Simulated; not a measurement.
Structure of liquid or glassy (it is in mid-quench) Ta24B8O16 (periodic cell): The frame is taken from the quench, at a set temperature of 2392 K (mean kinetic temperature of the ramp that ends there 2687 K), run with the CHGNet potential and a short-range wall. O atoms were pushed apart under 1.9 Å during the dynamics, to hinder bonds among them. The volume is set by the preparation, not predicted. It is a model cell: composition and starting density were chosen by hand, and all elements were melted together. Formal charges leave 112 electrons over. Levels lie close to the Fermi energy in this frame, and no moments were tried. The stretch lasted under a few ps.

```
CELL_PARAMETERS angstrom
      8.45676     0.00000     0.00000
      0.00000     8.45676     0.00000
      0.00000     0.00000     8.45676
ATOMIC_POSITIONS crystal
  Ta 0.80554 0.61050 0.39772
  Ta 0.43678 0.51736 0.64513
  Ta 0.25366 0.07636 0.20771
  Ta 0.10981 0.32974 0.53452
  Ta 0.36959 0.87308 0.74017
  Ta 0.73902 0.60244 0.76102
  Ta 0.97927 0.03292 0.48606
  Ta 0.68571 0.87195 0.60691
  Ta 0.06732 0.58866 0.99140
  Ta 0.40444 0.47217 0.98635
  Ta 0.22963 0.22269 0.87576
  Ta 0.58051 0.10403 0.30935
  Ta 0.27908 0.81826 0.46080
  Ta 0.09520 0.65215 0.62473
  Ta 0.86767 0.80723 0.17263
  Ta 0.76955 0.33646 0.54023
  Ta 0.50218 0.45414 0.29799
  Ta 0.04346 0.90205 0.84871
  Ta 0.13365 0.55111 0.28179
  Ta 0.91643 0.25275 0.81234
  Ta 0.52106 0.79499 0.05159
  Ta 0.39743 0.21689 0.58263
  Ta 0.91476 0.23676 0.17377
  Ta 0.55227 0.13740 0.92138
  B  0.12158 0.80143 0.11379
  B  0.16791 0.05277 0.64732
  B  0.31766 0.28120 0.34036
  B  0.20631 0.32939 0.13157
  B  0.27070 0.82881 0.00657
  B  0.44729 0.26359 0.14400
  B  0.35197 0.99048 0.96444
  B  0.59726 0.34485 0.74534
  O  0.37104 0.64810 0.32777
  O  0.72431 0.90404 0.37697
  O  0.68178 0.98846 0.09073
  O  0.23480 0.46285 0.82034
  O  0.55074 0.04255 0.54310
  O  0.74672 0.24879 0.00492
  O  0.60752 0.93167 0.84215
  O  0.82192 0.15914 0.38358
  O  0.97333 0.09565 0.96649
  O  0.82344 0.04077 0.70499
  O  0.88541 0.49452 0.20292
  O  0.65865 0.61745 0.16793
  O  0.44607 0.92210 0.30815
  O  0.85659 0.73000 0.91734
  O  0.52197 0.63674 0.84609
  O  0.90236 0.44900 0.89362
```

All values below come from PBE, scalar-relativistic without spin-orbit coupling (plane waves to 420 eV, PAW). Sampling: one k-point at (1/4, 1/4, 1/4); Fermi-Dirac width 0.1 eV; no spin polarisation. One k-point is coarse where levels lie close to the Fermi energy, as here: forces can move by some tenths of an eV/Å on a denser mesh.

Question: What static pressure (without the ions' kinetic part) does the frame have on this sampling and cutoff?

Answer: 12.64 GPa

Question: Give the DFT forces beside those of the CHGNet potential, and the mean absolute difference of the components.

Answer: 
```
atom     Fx     Fy     Fz  Fx CHGNet  Fy CHGNet  Fz CHGNet
----  -----  -----  -----  ---------  ---------  ---------
Ta1   -0.21  -1.58   1.61      -0.04       0.76       0.34
Ta2   -1.30   2.41  -1.53      -1.34       1.88      -1.48
Ta3   -2.23  -4.47  -0.47      -1.18      -2.85      -0.93
Ta4   -0.57  -0.26  -0.01       0.31      -0.31      -0.77
Ta5    0.25   0.98   1.68       0.27       0.16       0.84
Ta6    1.16  -3.49  -0.37       1.09      -2.42      -0.52
Ta7    1.02  -2.87   0.12       0.83      -2.50      -0.14
Ta8    2.07   0.23   0.61       1.27      -0.76       0.64
Ta9    0.74  -1.97  -3.45       0.61      -1.80      -2.29
Ta10   1.40  -0.02  -0.63       0.46      -0.19       0.02
Ta11   0.78  -1.57  -0.12      -0.01      -0.89       0.10
Ta12   0.96   0.31   0.05       1.00       1.45      -0.62
Ta13  -0.91   0.98  -2.69      -0.22       1.51      -1.82
Ta14  -2.33  -1.03   0.30      -1.74      -0.60       0.35
Ta15  -0.83   2.49  -2.05      -0.52       0.96       0.08
Ta16  -2.21   0.79  -1.50      -1.04       0.08      -0.68
Ta17   1.92   3.53   2.14       0.93       2.04       1.42
Ta18   0.60  -1.03  -0.32       0.70      -0.24       0.18
Ta19   1.04  -0.09   1.99       0.98      -0.35       0.89
Ta20  -2.06  -1.79  -2.52      -1.79      -1.84      -2.79
Ta21   0.92   0.57  -0.51       0.77       0.73      -0.03
Ta22   1.12  -2.09  -0.07       1.13      -1.89       0.27
Ta23   1.69   1.33   0.47       1.31       0.92      -0.21
Ta24   1.01   2.84   1.56       0.76       2.63       0.74
B25   -1.83   1.56   2.38      -2.17       0.64       2.84
B26    2.11   0.75   0.86       1.47       0.45       0.79
B27    0.16   0.65  -1.75      -0.73       1.15      -1.30
B28    0.07   0.12   0.96       0.11       0.62       1.07
B29   -1.09  -2.45  -0.21      -0.05      -1.85      -0.66
B30   -1.42  -0.43  -0.41      -1.85      -0.65      -0.45
B31   -2.37   1.84   1.48      -0.97       2.19       0.94
B32   -0.06  -0.56   0.50       0.38      -0.39       1.23
O33   -0.23  -1.51   0.36      -0.14      -0.71      -0.15
O34    2.51  -3.01  -0.79       1.33      -1.87      -0.54
O35    0.25  -0.67   2.86      -0.09      -1.61       2.01
O36   -1.20   2.33  -0.47      -0.58       1.33      -0.13
O37   -0.76   1.18   0.24      -0.61       0.92       0.47
O38    0.41   0.19   0.86       0.88       0.40       0.84
O39   -0.45  -3.74  -2.47      -0.14      -2.76      -1.99
O40   -2.86   2.25  -2.52      -1.55       1.57      -1.14
O41    1.17  -0.92   2.13       0.54      -1.31       1.71
O42    1.61  -0.56  -0.87       0.75      -0.41      -0.75
O43    3.19  -0.87  -0.90       2.51      -1.66      -0.91
O44   -1.40   2.08   0.20      -1.80       2.02       0.08
O45   -2.20  -0.63  -2.16      -1.13      -1.42      -1.83
O46    0.99   2.08   2.76       0.22       1.15       1.72
O47   -0.50   2.42   1.84      -0.52       1.24       1.35
O48   -0.10   3.67   0.82      -0.43       4.48       1.20
```
(forces in eV/Å)
Mean absolute difference 0.563 eV/Å against an r.m.s. DFT component of 1.64 eV/Å.
